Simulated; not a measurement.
**Stackings of Pd-slab on hBN**

Shifts are of the upper layer in fractions of its own cell; each row is held in its registry by symmetry or ends near it. In this supercell the three registries are one and the same stacking, up to a translation or a mirror, so their equal energies don't show what another registry or twist would cost. The small differences in the table come from the two starting distances. The spacing is the height from the highest atom of the hBN to the lowest Pd atom. The vacuum step is the top level less the bottom one. Sheets (the planes next to the gap being B/N below and Pd above; layers strained to one cell).

Level of theory: PBE+D3(BJ) (plane waves to 420 eV, PAW). Spin–orbit coupling is left out. A dipole correction is on.

```csv
registry and contact,space group,spacing (Å),energy over the lowest (meV/Å²),vacuum step (eV)
"antiparallel, shifted by (2/3,1/3), started at 3.1 Å",P3,2.80,0.0,+0.99
"antiparallel, shifted by (2/3,1/3), started at 2.1 Å",P3,2.82,0.0,+0.98
"parallel, no shift, started at 3.1 Å",P3,2.80,0.0,+0.99
"parallel, no shift, started at 2.1 Å",P3,2.81,0.0,+0.98
"parallel, shifted by (1/3,2/3), started at 3.1 Å",P3,2.80,0.0,+0.99
"parallel, shifted by (1/3,2/3), started at 2.1 Å",P3,2.81,0.0,+0.98
```
